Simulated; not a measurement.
ZnO under load (space group P6_3mc), PBEsol with spin-orbit coupling, rigid bands run with an electronic-structure code. Condition of this run: biaxial stress xx = yy = -1 GPa (compression positive) (the target of the relaxation). Band gap 0.69 eV, N_c = 1.39e18 cm⁻³ and N_v = 7.41e19 cm⁻³ at 300 K, conductivity masses along x (a = (3.24, 0.00, 0.00) Å; b = (-1.62, 2.81, 0.00) Å; c = (0.00, 0.00, 5.19) Å) of 0.152 mₑ (electrons) and 1.83 mₑ (holes). Take k_BT = 0.02585 eV.

Q: Find the intrinsic carrier density and the intrinsic Fermi level.

A: n_i = √(N_c N_v) exp(−E_g/2k_BT) = 1.01e19 × exp(−13.35) = 1.6e13 cm⁻³. The level lies (k_BT/2) ln(N_v/N_c) = 51 meV from mid-gap (positive towards the conduction band). Each 0.1 eV added to the gap lowers n_i by a factor of 6.9.

Q: What thermal injection velocity √(2k_BT/πm) limits a ballistic channel along the direction named?

A: 1.38e7 cm/s for electrons and 3.98e6 cm/s for holes, a ratio of √(m_h/m_e) = 3.47, for dilute carriers.

Q: A film of it is 8 nm thick, with its normal along the direction named. Estimate the confinement energies in an infinite well.

A: ħ²π²/(2m t²) = 0.376 eV·nm²/(m/mₑ × t²) gives 38.7 meV for electrons and 3.21 meV for holes, so the gap would widen to about 0.73 eV. Finite barriers and nonparabolic bands lower this, and with several valleys or bands the heaviest mass along the normal sets the lowest level, not this average.

Rigid bands with the computed gap; masses take one relaxation time for all states. PBEsol puts ZnO's gap far too low, so the intrinsic density here is many orders of magnitude above that of real ZnO.
